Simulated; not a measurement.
Functionals compared on the (113) surface of silicon, 1 pair of surface atoms bonded, Cl on every dangling bond (bottom of the slab: built like the top, H on every dangling bond, free), in the program (plane waves, PAW). The structure was relaxed with PBE; the other rows are single points on it. Cutoff 420 eV (500 eV for r2SCAN).

Model: 44-atom slab, 16.9 Å thick at the start with caps and adatoms, 4x5x1 mesh, Fermi-Dirac 0.025 eV, dipole correction, 4 atoms held, the rest relaxed; no symmetry held; no spin, no spin-orbit, no U. It is one candidate, not shown to be the stable structure of the face. These notes are the PBE run's.

```json
[
 {"functional": "PBE", "gap of the slab on its k-mesh (eV)": "1.00", "highest filled level below the top vacuum level (eV)": "5.91", "rough cost of the single point": "–"},
 {"functional": "r2SCAN", "gap of the slab on its k-mesh (eV)": "1.20", "highest filled level below the top vacuum level (eV)": "6.12", "rough cost of the single point": "about 12 core-minutes (a rough figure)"}
]
```

The program is a quantum-chemistry and plane-wave code.
